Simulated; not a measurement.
Carrier properties of PbSe under load (space group Fm-3m)

Here is the system:

```xyz
2
Lattice="0.0000 2.9451 2.9451 2.9451 0.0000 2.9451 2.9451 2.9451 0.0000" Properties=species:S:1:pos:R:3 pbc="T T T"
Pb     0.0000     0.0000     0.0000
Se     2.9451     2.9451     2.9451
```

These are r2SCAN with spin-orbit coupling, rigid bands (plane waves, PAW) values and carry that method's errors. Condition of this run: hydrostatic pressure 10 GPa (the target of the relaxation; the computed stress is 9.2 GPa). The rock-salt structure is held here, though real PbSe changes to another phase below this pressure. Cell: cell and atoms relaxed with r2SCAN, then loaded as said.

band gap: 0.44 eV
electron conductivity mass (300 K, dilute): 0.29 mₑ
hole conductivity mass (300 K, dilute): 0.31 mₑ
effective density of states N_c (300 K): 6.2e19 cm⁻³
effective density of states N_v (300 K): 4.8e19 cm⁻³
density-of-states mass, electrons: 1.83 mₑ
density-of-states mass, holes: 1.55 mₑ
Seebeck coefficient, n-type 1e19 cm⁻³, 300 K: -337 μV/K
best n-type power factor at 300 K for τ = 10 fs (best axis; densities from 1e16 to 1e21 cm⁻³ tried, whether or not they can be reached): 21 μW/(cm·K²) at 1e20 cm⁻³
Seebeck coefficient, p-type 1e19 cm⁻³, 300 K: 347 μV/K

Rigid bands; masses and Seebeck coefficients take one relaxation time τ for all states and one kind of carrier; polarons and phonon drag are left out. Pressure narrows the normal gap of rock-salt PbSe at L, closes it and reopens it with the band order inverted, so the gap and masses under load can differ in kind from those of the unloaded crystal. This level can misplace the pressure at which that happens.
